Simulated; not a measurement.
(Si,Ge,Sn): Sn5Ge6Si5

A 16-atom cell of (Si,Ge,Sn) started in the hexagonal diamond (lonsdaleite) structure, site fractions Si 0.312, Ge 0.375, Sn 0.312, short-range order +0.01 among the nearest mixed sites of the first mixed sublattice (0 is random, a negative value favours unlike neighbours), space group P1 at the end.

The mixing enthalpy is taken against the end members in the hexagonal diamond (lonsdaleite) type (which need not be the stable form of every end member), relaxed in the same cell and mesh.

Levels used, each named beside its values: PBE (plane waves to 420 eV, PAW); PBE with spin-orbit coupling (plane waves to 420 eV, PAW); HSE06 (plane waves to 420 eV, PAW). Geometries and values that name no level are of the first. Values not marked SOC have no spin–orbit coupling. Its k-point mesh 4×4×4, Fermi–Dirac width 0.01 eV. HSE06 ran on meshes of its own (3×3×3); its edges and gaps are taken over the mesh and over extra points off it, mostly where PBE has its edges.

| Quantity | Value |
|---|---|
| volume per atom | 26.26 Å³ |
| Si–Sn bonds (within 1.22 times the sum of covalent radii) | 2.616 Å on average, from 2.574 to 2.667 (9) |
| Ge–Sn bonds (within 1.22 times the sum of covalent radii) | 2.660 Å on average, from 2.618 to 2.704 (7) |
| Ge–Ge bonds (within 1.22 times the sum of covalent radii) | 2.519 Å on average, from 2.450 to 2.563 (6) |
| Ge–Si bonds (within 1.22 times the sum of covalent radii) | 2.484 Å on average, from 2.466 to 2.528 (5) |
| mixing enthalpy per site of the mixed sublattice | 90 meV |
| departure of the mean lattice parameter from Vegard's line | under 0.15 %, inside the noise of the relaxations |
| PBE gap over the mesh and listed points off it | closed or nearly so |
| HSE06 gap (3×3×3 mesh) | 0.05 eV |
| PBE+SOC gap over the mesh and listed points off it | closed or nearly so |

```xyz
16
Lattice="-4.2234 -0.0185 -6.9114 4.1634 -0.0225 -6.8750 4.1969 -7.2709 -0.0032" Properties=species:S:1:pos:R:3 pbc="T T T"
Ge     2.0481    -1.3285    -6.4088
Ge    -2.1016    -1.3205    -6.3650
Si     4.1702    -4.7695    -6.4393
Ge    -0.0291    -4.7285    -6.4765
Ge    -0.0416    -2.4141    -7.2811
Ge     4.1824    -2.4475    -7.2696
Sn     2.0760    -6.0778    -7.2521
Sn     6.2711    -6.0656    -7.3562
Sn    -0.0891    -2.4714    -9.9454
Si     0.0241    -2.3327    -2.9211
Sn     1.9229    -6.1771   -10.0481
Si     2.2186    -6.1073    -3.1447
Si     1.9431    -1.3344    -3.9342
Ge     2.1802    -1.2252   -10.7185
Si     4.0731    -4.8932    -4.0301
Sn     4.2469    -4.8020   -10.7263
```
